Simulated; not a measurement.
**CsPbCl3 with two functionals, Cs → H**

The parent structure is CsPbCl$_{3}$ in the cubic perovskite structure (space group Pm-3m, No. 221; a = 5.736 Å).

(Cell as relaxed with PBE.)

Levels (PAW): PBE (420 eV, spin-orbit coupling left out); r2SCAN (500 eV, spin-orbit coupling left out).

Each level relaxes its own structure.

```
base                      PBE    r2SCAN
-------------------  --------  --------
volume per atom      37.74 Å³  36.52 Å³
lattice parameter a   5.736 Å   5.674 Å
band gap              2.21 eV   2.46 eV
```

It is then changed as follows: every Cs is replaced by H; the structure is relaxed again.

| quantity | PBE | r2SCAN |
|---|---|---|
| magnetic state | ferromagnetic | … |
| largest site moment | 0.90 μB | … |
| volume per atom | 31.74 Å³ | … |

Given the PBE results, estimate those of r2SCAN.


- magnetic state, r2SCAN: ferromagnetic
- largest site moment, r2SCAN: 0.93 μB
- volume per atom, r2SCAN: 30.29 Å³

PBE's volume per atom lies 1.45 Å³ above r2SCAN's (4.8 %); the two agree on the magnetic state. Neither level is exact; r2SCAN is the comparison here, not a measurement.

The magnetic state is the one reached from the starting moments; the real material's order can differ, and small cells can't hold many antiferromagnetic ones. Spin-orbit coupling, missing from the scalar runs, can matter with Pb. No phonon test of stability was made. As relaxed here, PbHCl3 is a hypothetical phase, not in the database extracts checked. Many cubic perovskites are stable only at high temperature; tilts and polar distortions were not tested. This is not the structure that CsPbCl3 has at room temperature and ambient pressure.
